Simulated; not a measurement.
Step 1 of the relaxation of Ir vacancy + N interstitial in fcc Ir, charge 0: positions (Å) and forces (eV/Å). All values below come from PBE, PAW (plane waves to 420 eV). 6×6×6 shifted k-points, no spin polarisation. The relaxation began from host sites. No random moves were made, so the site's symmetry is held. Other starts of this defect can end lower.

```
32
Lattice="7.7420 0.0000 0.0000 0.0000 7.7420 0.0000 0.0000 0.0000 7.7420" Properties=species:S:1:pos:R:3:forces:R:3 pbc="T T T"
Ir     0.0000     1.9355     1.9355   -0.5816    0.3255    0.3255
Ir     1.9355     0.0000     1.9355   -0.3916    0.0000    1.3115
Ir     1.9355     1.9355     0.0000   -0.3916    1.3115    0.0000
Ir     0.0000     0.0000     3.8710   -0.3276    0.0000    0.0000
Ir     0.0000     1.9355     5.8065   -0.5816    0.3255   -0.3255
Ir     1.9355     0.0000     5.8065   -0.3916    0.0000   -1.3115
Ir     1.9355     1.9355     3.8710    0.0194   -0.1414    0.0000
Ir     0.0000     3.8710     0.0000   -0.3276    0.0000    0.0000
Ir     0.0000     5.8065     1.9355   -0.5816   -0.3255    0.3255
Ir     1.9355     3.8710     1.9355    0.0194    0.0000   -0.1414
Ir     1.9355     5.8065     0.0000   -0.3916   -1.3115    0.0000
Ir     0.0000     3.8710     3.8710    0.0961    0.0000    0.0000
Ir     0.0000     5.8065     5.8065   -0.5816   -0.3255   -0.3255
Ir     1.9355     3.8710     5.8065    0.0194    0.0000    0.1414
Ir     1.9355     5.8065     3.8710    0.0194    0.1414    0.0000
Ir     3.8710     0.0000     0.0000    1.8531    0.0000    0.0000
Ir     3.8710     1.9355     1.9355    0.5947    0.3463    0.3463
Ir     5.8065     0.0000     1.9355    0.1892    0.0000   -0.2468
Ir     5.8065     1.9355     0.0000    0.1892   -0.2468    0.0000
Ir     3.8710     0.0000     3.8710    0.0855    0.0000    0.0000
Ir     3.8710     1.9355     5.8065    0.5947    0.3463   -0.3463
Ir     5.8065     0.0000     5.8065    0.1892    0.0000    0.2468
Ir     5.8065     1.9355     3.8710   -0.0009   -0.0772    0.0000
Ir     3.8710     3.8710     0.0000    0.0855    0.0000    0.0000
Ir     3.8710     5.8065     1.9355    0.5947   -0.3463    0.3463
Ir     5.8065     3.8710     1.9355   -0.0009    0.0000   -0.0772
Ir     5.8065     5.8065     0.0000    0.1892    0.2468    0.0000
Ir     3.8710     3.8710     3.8710    0.0848    0.0000    0.0000
Ir     3.8710     5.8065     5.8065    0.5947   -0.3463   -0.3463
Ir     5.8065     3.8710     5.8065   -0.0009    0.0000    0.0772
Ir     5.8065     5.8065     3.8710   -0.0009    0.0772    0.0000
N      1.4516     0.0000     0.0000   -0.8669    0.0000    0.0000
```

The cell's energy here lies 0.50 eV above the relaxed end, reached after 9 steps.
